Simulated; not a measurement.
**BaHfO3: strain along the normal**

BaHfO3 (cubic perovskite, Pm-3m, 14.884 Å³/atom at rest) under an equal strain ε in the (111) plane with the normal axis free, as in a coherent film. PBE in a plane-wave DFT program (PAW, default set), 420 eV, 8×8×8 Γ-centred mesh, Fermi-Dirac smearing 0.05 eV; ions are relaxed within the symmetry of each cell.

Here s stands for strain and y for normal strain.

```csv
strain (%),normal strain (%)
-2.50,?
-1.00,0.71
-0.50,0.35
0.00,0.00
0.50,-0.34
1.00,-0.68
```

Fit y of the 5 rows that show it with a straight line. Means: s 0, y 0.008. About the means, the sum of products is -1.7350 and the sum of squares of s is 2.5000; the slope is their ratio. Least squares gives y = 0.008 - 0.6940·s. Residuals (row less fit): 0.008, -0.005, -0.008, -0.001, 0.006; standard error 0.008 (degrees of freedom: 3). The slope, -0.69 ± 0.01, is the elastic response of the normal axis.

### Question
Estimate the missing y (s = -2.50); what did the run itself give?

### Answer
y = 0.008 - 0.6940 × (-2.5) = 1.743%. The calculation gives 1.86%, 0.117% above the prediction (4.6 % of the range of y in the table). The row lies outside the fitted rows, so this is an extrapolation. From the scatter of the fitted rows alone, a prediction at this place has a standard error of 0.015%, so the miss is 7.8 times that.

One order more, fitted to all 11 runs of the series, follows each within 0.01, so the miss is the next term of a smooth law. The primitive cell can neither tilt nor turn polar against its symmetry, as such crystals can under strain. Rows are the converged runs of the series near zero and its far end; series whose fitted rows scatter by over a few per cent of the range, as at a crossing or softening among them, aren't shown in this form. Most that stay on the fit to the last digits aren't either.
